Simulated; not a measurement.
A structure of (Mo,W) alloy cell MoW (body-centred cubic start) off equilibrium:

```xyz
16
Lattice="1.5887 -4.7692 -4.7705 4.7707 1.5909 4.7708 -4.7715 -4.7715 1.5907" Properties=species:S:1:pos:R:3 pbc="T T T"
W     -1.5907    -7.9565    -1.5887
W     -0.0054    -6.3656    -3.1741
Mo    -3.1720    -6.3597    -0.0066
Mo    -1.5833    -4.7778    -1.6000
W      0.0019    -6.3543    -0.0053
W      1.5872    -4.7633    -1.5907
Mo    -1.5934    -4.7712     1.5895
Mo     0.0012    -3.1794     0.0015
W      1.5894    -4.7673     1.5912
W      3.1832    -3.1770    -0.0026
W     -0.0039    -0.0021     0.0029
Mo    -0.0089    -3.1728     3.1911
Mo     1.5798    -1.5910     1.5976
Mo     4.7804    -1.5971     1.5783
W      1.5891    -1.5925     4.7706
Mo     3.1696     0.0088     3.1928
```

These are PBE (plane waves to 420 eV, PAW) values and carry that method's errors. Spin–orbit coupling is left out; the runs are not spin-polarised. Its k-point mesh 5×6×5, Fermi–Dirac width 0.05 eV.

Q: What forces act on the atoms (eV/Å, in the order given), and what is the pressure?

A: 
```json
[
 {"atom": "W1", "Fx": "0.003", "Fy": "0.038", "Fz": "-0.021"},
 {"atom": "W2", "Fx": "0.034", "Fy": "0.012", "Fz": "-0.055"},
 {"atom": "Mo3", "Fx": "-0.129", "Fy": "0.012", "Fz": "0.074"},
 {"atom": "Mo4", "Fx": "-0.114", "Fy": "0.158", "Fz": "0.081"},
 {"atom": "W5", "Fx": "-0.034", "Fy": "-0.012", "Fz": "0.055"},
 {"atom": "W6", "Fx": "-0.003", "Fy": "-0.038", "Fz": "0.021"},
 {"atom": "Mo7", "Fx": "0.028", "Fy": "-0.038", "Fz": "0.035"},
 {"atom": "Mo8", "Fx": "-0.028", "Fy": "0.038", "Fz": "-0.035"},
 {"atom": "W9", "Fx": "-0.023", "Fy": "0.000", "Fz": "-0.044"},
 {"atom": "W10", "Fx": "-0.071", "Fy": "0.031", "Fz": "0.010"},
 {"atom": "W11", "Fx": "0.071", "Fy": "-0.031", "Fz": "-0.010"},
 {"atom": "Mo12", "Fx": "0.114", "Fy": "-0.158", "Fz": "-0.081"},
 {"atom": "Mo13", "Fx": "0.129", "Fy": "-0.012", "Fz": "-0.074"},
 {"atom": "Mo14", "Fx": "-0.180", "Fy": "0.180", "Fz": "0.139"},
 {"atom": "W15", "Fx": "0.023", "Fy": "0.000", "Fz": "0.044"},
 {"atom": "Mo16", "Fx": "0.180", "Fy": "-0.180", "Fz": "-0.139"}
]
```

Pressure: -1.85 GPa.
